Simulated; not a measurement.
A structure of Ir-slab on GaN(0001), H below, bare-slab (a run towards one local minimum of the spacing) (layers strained to one cell) off equilibrium:

```
CELL_PARAMETERS angstrom
      5.54332     0.00000     0.00000
     -2.77166     4.80066     0.00000
      0.00000     0.00000    33.88200
ATOMIC_POSITIONS crystal
  N  0.33333 0.33333 0.29662
  N  0.66667 0.00000 0.29662
  N  0.00000 0.66667 0.29662
  Ga 0.33333 0.00000 0.31641
  Ga 0.66667 0.66667 0.31641
  Ga 0.00000 0.33333 0.31641
  N  0.33333 0.00000 0.37425
  N  0.66667 0.66667 0.37425
  N  0.00000 0.33333 0.37425
  Ga 0.33333 0.33333 0.39404
  Ga 0.66667 0.00000 0.39404
  Ga 0.00000 0.66667 0.39404
  N  0.33333 0.33333 0.45189
  N  0.66667 0.00000 0.45189
  N  0.00000 0.66667 0.45189
  Ga 0.33333 0.00000 0.47168
  Ga 0.66667 0.66667 0.47168
  Ga 0.00000 0.33333 0.47168
  H  0.33333 0.33333 0.26563
  H  0.66667 0.00000 0.26563
  H  0.00000 0.66667 0.26563
  Ir 0.00000 0.00000 0.53809
  Ir 0.00000 0.50000 0.53809
  Ir 0.50000 0.00000 0.53809
  Ir 0.50000 0.50000 0.53809
  Ir 0.16667 0.33333 0.60352
  Ir 0.16667 0.83333 0.60352
  Ir 0.66667 0.33333 0.60352
  Ir 0.66667 0.83333 0.60352
  Ir 0.33333 0.16667 0.66895
  Ir 0.33333 0.66667 0.66895
  Ir 0.83333 0.16667 0.66895
  Ir 0.83333 0.66667 0.66895
  Ir 0.00000 0.00000 0.73439
  Ir 0.00000 0.50000 0.73439
  Ir 0.50000 0.00000 0.73439
  Ir 0.50000 0.50000 0.73439
```

These are PBE+D3(BJ) (plane waves to 420 eV, PAW) values and carry that method's errors. Spin–orbit coupling is left out. Its k-point mesh 7×7×1, Fermi–Dirac width 0.05 eV. A dipole correction is on.

Question: What forces act on the atoms (eV/Å, in the order given)?

Answer: 
```tsv
atom	Fx	Fy	Fz
N1	-0.002	-0.003	-0.775
N2	0.003	0.000	-0.775
N3	-0.001	0.003	-0.775
Ga4	0.003	0.000	0.612
Ga5	-0.001	-0.003	0.612
Ga6	-0.002	0.003	0.612
N7	0.014	0.001	-1.161
N8	-0.006	-0.012	-1.161
N9	-0.008	0.011	-1.161
Ga10	-0.005	-0.007	0.946
Ga11	0.009	-0.001	0.946
Ga12	-0.004	0.008	0.946
N13	-0.089	-0.154	-1.581
N14	0.178	0.000	-1.581
N15	-0.089	0.154	-1.581
Ga16	-0.568	-0.004	0.010
Ga17	0.281	0.494	0.010
Ga18	0.287	-0.490	0.010
H19	-0.001	-0.001	0.784
H20	0.001	0.000	0.784
H21	-0.001	0.001	0.784
Ir22	0.000	0.000	0.445
Ir23	0.032	-0.023	1.396
Ir24	-0.036	-0.016	1.396
Ir25	0.004	0.040	1.396
Ir26	-0.222	0.005	0.267
Ir27	0.115	0.189	0.267
Ir28	0.000	0.000	0.325
Ir29	0.106	-0.194	0.267
Ir30	-0.023	0.050	0.161
Ir31	0.000	0.000	0.050
Ir32	-0.032	-0.045	0.161
Ir33	0.055	-0.006	0.161
Ir34	0.000	0.000	-0.691
Ir35	-0.002	-0.018	-0.702
Ir36	-0.014	0.011	-0.702
Ir37	0.017	0.007	-0.702
```
